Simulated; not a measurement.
## GaSe under a change: two layers a cell, second shifted by a/√3 one way, start P-6m2

Base system: GaSe in the beta-GaS type structure (space group P6_3/mmc, No. 194; a = 3.705 Å, c = 15.508 Å; layered, stacked along the Cartesian z axis).

One thing is altered: the layers are restacked (two layers a cell, second shifted by a/√3 one way, start P-6m2; a/√3 is a third of the long diagonal of a hexagonal layer's cell, and shifts in brackets are in units of the in-plane vectors) and relaxed.

Calculations: DFT with PBEsol-D3(BJ), PAW potentials and a 420 eV plane-wave cutoff, no spin-orbit coupling. Γ-centred 10×10×3 mesh, Fermi–Dirac width 0.05 eV.

The volume per atom decreases by 0.106 Å³, from 23.04 Å³ to 22.94 Å³ and the density rises by 0.02 g/cm³ (5.36 g/cm³ → 5.38 g/cm³). The shortest interatomic distance stays 2.412 Å and the energy hardly moves. The band gap shrinks by 0.01 eV, from 0.82 eV to 0.81 eV and the gap character (in this cell's own zone, which can be folded) amounts to indirect, Γ → k = (0, -1/2, 1/3) in the run's primitive reciprocal basis.

Final structure:

```xyz
8
Lattice="3.7095 0.0000 0.0000 -1.8547 3.2125 0.0000 0.0000 0.0000 15.3979" Properties=species:S:1:pos:R:3 pbc="T T T"
Se     1.8547     1.0708     5.3182
Ga     0.0000     2.1417     6.4930
Ga     0.0000     2.1417     8.9048
Se     1.8547     1.0708    10.0797
Se     0.0000     0.0000    13.0156
Ga     1.8547     1.0708    14.1921
Ga     1.8547     1.0708     1.2058
Se     0.0000     0.0000     2.3823
```

Semilocal Kohn–Sham gaps tend to fall short of experiment. Whether these cells are dynamically stable was not tested. k-point labels follow each cell's own Brillouin zone.
